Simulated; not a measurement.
Band offset of MgSe/CdSe (001) on InP by the potential line-up, from a (001) superlattice of 6 double layers of MgSe and 6 of CdSe (both in the zinc blende type), in-plane lattice that of InP; the cell holds Mg6Se12Cd6 (MgSe and CdSe held in this type, which need not be the stable form). Offsets are the edge of CdSe less that of MgSe.

Levels used, each named beside its values: PBE (plane waves to 420 eV, PAW); HSE06 (plane waves to 420 eV, PAW). Geometries and values that name no level are of the first. No spin–orbit coupling; PBE gaps are too small against experiment. Its k-point mesh 6×6×1, Fermi–Dirac width 0.01 eV. HSE06 ran on meshes of its own (5×5×4, 5×5×3); its edges and gaps are taken over the mesh and over extra points off it, mostly where PBE has its edges.

```
quantity (eV)                                          MgSe   CdSe
---------------------------------------------------  ------  -----
valence edge over the bulk's mean potential (HSE06)  -0.370  0.073
conduction edge over the same (HSE06)                 3.141  1.421
```

In the superlattice the mean electrostatic potential energy in CdSe lies +0.425 eV against that in MgSe (PBE).

Question: Work out the offsets and the type of alignment.

Answer: Valence: 0.073 − (-0.370) + (+0.425) = +0.87 eV. Conduction: 1.421 − (3.141) + (+0.425) = -1.30 eV. The junction is type I (straddling).
